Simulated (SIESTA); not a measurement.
```xyz
5
Lattice="10.2929 -2.2010 0.0000 10.2929 2.2010 0.0000 9.8223 0.0000 3.7830" Properties=species:S:1:pos:R:3 pbc="T T T"
Bi    12.2128     0.0000     1.5194
Bi    18.2448     0.0000     2.2698
Te     0.0000     0.0000     0.0000
Te     6.3857     0.0000     0.7944
Te    24.0223     0.0000     2.9886
```

Computed with GGA PBE, numerical atomic orbitals SZ, PseudoDojo PBE standard norm-conserving potentials (rewritten from UPF to PSML) (SIESTA).

The set-up and first iterations of a SIESTA log for Bi₂Te₃ (R3m, 5 atoms in the cell):

```
reinit: Reading from file input.fdf

reinit: System Name: Bi2Te3
reinit: System Label: bi2te3

coor:   Atomic-coordinates input format  =     Cartesian coordinates
coor:                                          (in Angstroms)

siesta: Atomic coordinates (Bohr) and species
siesta:     23.07892  -0.00000   2.87120  1        1
siesta:     34.47772   0.00000   4.28929  1        2
siesta:      0.00000   0.00000   0.00000  2        3
siesta:     12.06720  -0.00000   1.50125  2        4
siesta:     45.39566  -0.00000   5.64757  2        5

siesta: System type = bulk

initatomlists: Number of atoms, orbitals, and projectors:      5    45   151

siesta: ******************** Simulation parameters ****************************
redata: Spin configuration                          = none
redata: Time-Reversal Symmetry                      = T
redata: Number of Atomic Species                    =        2
   [... lines left out ...]
diag: Use parallel 2D distribution                  =   F
diag: Parallel block-size                           = 46
diag: Parallel distribution                         =     1 x     1
diag: Used triangular part                          = Lower
diag: Absolute tolerance                            =  0.100E-15
diag: Orthogonalization factor                      =  0.100E-05
diag: Memory factor                                 =  1.0000

superc: Internal auxiliary supercell:     5 x     5 x     5  =     125
superc: Number of atoms, orbitals, and projectors:    625   5625  18875

                        Single-point calculation

superc: Internal auxiliary supercell:     5 x     5 x     5  =     125
superc: Number of atoms, orbitals, and projectors:    625   5625  18875

outcell: Unit cell vectors (Ang):
       10.292890   -2.200950    0.000000
       10.292890    2.200950    0.000000
        9.822256    0.000000    3.782994

outcell: Cell vector modules (Ang)   :   10.525577   10.525577   10.525576
outcell: Cell angles (23,13,12) (deg):     24.1398     24.1398     24.1398
outcell: Cell volume (Ang**3)        :    171.4009
new_DM -- step:     1
Initializing Density Matrix...

Attempting to read DM from file... Failed...
DM filled with atomic data:

InitMesh: MESH = 108 x 108 x 108 = 1259712
InitMesh: Mesh cutoff (required, used) =   300.000   308.990 Ry

stepf: Fermi-Dirac step function
        iscf     Eharris(eV)        E_KS(eV)     FreeEng(eV)     dDmax    Ef(eV) dHmax(eV)
   scf:    1   -12994.214339   -12994.071008   -12994.071008  0.492203 -2.446419  3.446953
   scf:    2   -12994.034248   -12994.812146   -12994.812146  0.176907 -2.585258  3.335664
   scf:    3   -12995.205674   -12995.229799   -12995.229799  0.089837 -2.622815  0.852373
   scf:    4   -12995.316663   -12995.295664   -12995.295665  0.045143 -2.643307  0.228158
   scf:    5   -12995.297213   -12995.296876   -12995.296876  0.006299 -2.660819  0.118121
```

Will this run converge, and how will it end?

The run ended unconverged after 150 iterations. The energy settled, but the largest change in the density matrix stuck at 0.000023, above the tolerance of 1.0E-05, with the Fermi level flipping between two nearly equal values. It gives no final result for the task that was set. The log goes on:

```
   [... 141 lines left out ...]
   scf:  147   -12995.297471   -12995.297471   -12995.297472  0.000023 -2.682333  0.000385
   scf:  148   -12995.297471   -12995.297471   -12995.297472  0.000023 -2.682340  0.000385
   scf:  149   -12995.297471   -12995.297471   -12995.297472  0.000023 -2.682333  0.000385
   scf:  150   -12995.297471   -12995.297471   -12995.297472  0.000023 -2.682340  0.000385
SCF_NOT_CONV: SCF did not converge in maximum number of steps (required).
SCF_NOT_CONV: SCF did not converge in maximum number of steps (required).
Geom step, scf iteration, dDmax, dHmax:    0   150      0.000023     0.000028
Geom step, scf iteration, dDmax, dHmax:    0   150      0.000023     0.000028

ABNORMAL_TERMINATION
ABNORMAL_TERMINATION
Stopping Program from Node:    0
Stopping Program from Node:    0
```

The starting cell has typed, rounded lattice constants, without a prior relaxation at this level. Its lattice was rescaled by up to half a per cent. One atom was moved a little off its site on purpose. Values carry the incompleteness of an atom-centred basis.

The run was DFT, GGA PBE, numerical atomic orbitals SZ, PseudoDojo PBE standard norm-conserving potentials (rewritten from UPF to PSML). Main settings of its input:

XC.functional: GGA
XC.authors: PBE
potentials: PseudoDojo PBE standard
PAO.BasisSize: SZ
PAO.EnergyShift: 0.01 Ry
MeshCutoff: 300 Ry
kgrid.MonkhorstPack: 3 3 3
OccupationFunction: FD
ElectronicTemperature: 0.01 eV
MaxSCFIterations: 150
SCF.DM.Tolerance: 1.0E-05
SCF.Mixer.Method: Broyden
SCF.Mixer.Weight: 0.25
